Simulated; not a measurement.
Starting structure for Cl on the 1x1 (001) surface of C54 TiSi2 (cut with top plane 2 Si + Ti), one in a 1x1 cell, started at the site 'hollow Si-Si-Ti'.

Host crystal: C54 TiSi2, a metal or without a clear band gap (PBE).

```
CELL_PARAMETERS angstrom
      4.78268     0.00000     0.00000
     -2.36693     4.15591     0.00000
      0.00000     0.00000    25.50000
ATOMIC_POSITIONS crystal
  Si 0.82439 0.63900 0.37393
  Si 0.17561 0.36100 0.37393
  Ti 0.50000 0.00000 0.37488
  Si 0.66577 0.33986 0.45818
  Si 0.33423 0.66014 0.45818
  Ti 0.00000 0.00000 0.45624
  Si 0.33423 0.16014 0.54182
  Si 0.66577 0.83986 0.54182
  Ti 0.00000 0.50000 0.54376
  Si 0.17561 0.86100 0.62607
  Si 0.82439 0.13900 0.62607
  Ti 0.50000 0.50000 0.62512
  Cl 0.15243 0.50169 0.70764
```

The numbers are results of PBE (plane waves to 420 eV, PAW), not measurements.

Model: 13-atom slab, 6.4 Å thick at the start under the adsorbate (thin: gaps and levels are the slab's own), 8x8x1 mesh, Fermi-Dirac 0.1 eV, dipole correction, 6 atoms held, the rest relaxed; no symmetry held; no spin, no spin-orbit, no U, no dispersion correction. Held atoms (counted from 1): 1, 2, 3, 4, 5, 6.

Which atoms move most when this structure relaxes, how far, and what energy is gained?

the energy falls by 0.42 eV. At the end it is bonded to Ti. In PBE it is, or lies within 0.03 eV of, the lowest of the starts that converged. Moves over a fifth of the largest (Å, atoms counted from 1):

```json
[
 {"atom": "Cl13", "Δx": "1.66", "Δy": "0.00", "Δz": "0.32"}
]
```

Path of the relaxation:

```csv
step,E − E_final (eV),largest force component (eV/Å)
1,0.421,0.645
3,0.270,0.270
4,0.208,0.208
6,0.106,0.326
8,0.033,0.136
10,0.005,0.219
11,0.000,0.007
13,0.000,0.007
```
